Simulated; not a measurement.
The parent structure is CuI in the zinc blende structure (space group F-43m, No. 216; a = 6.0209 Å).

Levels (PAW, earlier PAW set): r2SCAN (500 eV, no spin-orbit coupling); HSE06 (420 eV, no spin-orbit coupling).

Its gap is 1.67 eV with r2SCAN and 2.66 eV with HSE06.

One thing is altered: Cl replaces 25.0 % of the I, ordered in a cell of 8 atoms (starting symmetry P-43m) and fully relaxed.

With r2SCAN the gap becomes 1.35 eV.

### Question
If the HSE06 correction stayed the same, what would the HSE06 gap be, and what does the HSE06 run give?

### Answer
A rigid correction of +0.99 eV gives 2.34 eV. The HSE06 run gives 2.43 eV, so the correction itself changes by +0.09 eV.

Single points use the geometry relaxed with r2SCAN. These are small ordered cells, not random alloys; other orderings at the same x differ. Spin-orbit coupling, missing from the scalar runs, can matter with I. Whether these cells are dynamically stable was not tested. No Hubbard U is applied. All final runs are without spin polarisation.
